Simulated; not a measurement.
A computed series for CsSnI3: pressure series

The parent structure is CsSnI₃ in the cubic perovskite structure (space group Pm-3m, No. 221; a = 6.271 Å).

Cell and atoms are relaxed at each pressure.

The values are results of PBE (PAW, without spin-orbit coupling), not measurements.

Notes on the quantities. enthalpy: H = E + PV relative to the base's energy.

```json
[
 {"case": "base", "band gap": "0.45 eV", "shortest interatomic distance": "3.136 Å", "enthalpy": "–"},
 {"case": "pressure −2 GPa", "band gap": "1.15 eV", "shortest interatomic distance": "3.373 Å", "enthalpy": "-0.68 eV/atom"},
 {"case": "pressure −1 GPa", "band gap": "0.78 eV", "shortest interatomic distance": "3.226 Å", "enthalpy": "-0.32 eV/atom"},
 {"case": "pressure 3 GPa", "band gap": "zero", "shortest interatomic distance": "2.998 Å", "enthalpy": "+0.86 eV/atom"},
 {"case": "pressure 7 GPa", "band gap": "zero", "shortest interatomic distance": "2.888 Å", "enthalpy": "+1.88 eV/atom"},
 {"case": "pressure 15 GPa", "band gap": "zero", "shortest interatomic distance": "2.756 Å", "enthalpy": "+3.66 eV/atom"},
 {"case": "pressure 30 GPa", "band gap": "zero", "shortest interatomic distance": "2.618 Å", "enthalpy": "+6.55 eV/atom"},
 {"case": "pressure 50 GPa", "band gap": "zero", "shortest interatomic distance": "2.511 Å", "enthalpy": "+9.90 eV/atom"},
 {"case": "pressure 75 GPa", "band gap": "zero", "shortest interatomic distance": "2.422 Å", "enthalpy": "+13.63 eV/atom"},
 {"case": "pressure 100 GPa", "band gap": "zero", "shortest interatomic distance": "2.356 Å", "enthalpy": "+17.03 eV/atom"}
]
```

The mesh was chosen for an insulator and is coarse for the gapless case. With I present, leaving out spin-orbit coupling can change the band edges. Load acts through the strain it causes; cell and atoms are relaxed under it. No phonon test of stability was made. No other phases were tried under pressure. The final runs are not spin-polarised. Many cubic perovskites are stable only at high temperature; tilts and polar distortions were not tested. A zero or small gap of CsSnI3 under pressure 3 GPa, CsSnI3 under pressure 7 GPa, CsSnI3 under pressure 15 GPa and CsSnI3 under pressure 30 GPa can be the functional's error rather than a property of the material.
